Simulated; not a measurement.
# Al2Cu under a change: x(Pt) = 0.25, 12 atoms, P422

Start from Al₂Cu (space group I4/mcm, No. 140; a = 6.006 Å, c = 4.790 Å).

The other end (x = 1) is Al2Pt (space group I4/mcm, No. 140; a hypothetical phase, not in the database extracts checked): 16.05 Å³/atom, gap zero; this end may not be an ambient phase.

Now apply this change: a fraction x = 0.25 of the Cu sites is given to Pt, ordered in a cell of 12 atoms (starting symmetry P422) and fully relaxed.

All numbers come from r2SCAN, no spin-orbit coupling. k-mesh 8×8×10 (Γ-centred); smearing 0.05 eV (Fermi–Dirac), for the changed cell.

- Volume per atom: 14.84 Å³ (base 14.40 Å³)
- Density: 5.61 g/cm³ (base 4.52 g/cm³)
- Shortest interatomic distance: 2.440 Å (base 2.395 Å)
- Band gap: zero (base zero)
- Mixing energy: -0.01 eV/atom (to 0.01 eV only: unlike meshes or grids) (against an end that may be hypothetical)
- Deviation of the volume from the linear (Vegard-type) interpolation: +0.2 %

Final structure:

```xyz
12
Lattice="6.0419 0.0000 0.0000 0.0000 6.0419 0.0000 0.0000 0.0000 4.8793" Properties=species:S:1:pos:R:3 pbc="T T T"
Al     0.9784     3.9568     1.2217
Al     3.9568     0.9784     3.6576
Al     0.9784     2.0851     3.6576
Al     3.9568     5.0635     1.2217
Al     2.0851     0.9784     1.2217
Al     5.0635     3.9568     3.6576
Al     2.0851     5.0635     3.6576
Al     5.0635     2.0851     1.2217
Cu     0.0000     0.0000     2.4397
Cu     3.0209     3.0209     0.0000
Pt     0.0000     0.0000     0.0000
Cu     3.0209     3.0209     2.4397
```

These are small ordered cells, not random alloys; other orderings at the same x differ. No phonon test of stability was made. The final runs are not spin-polarised.
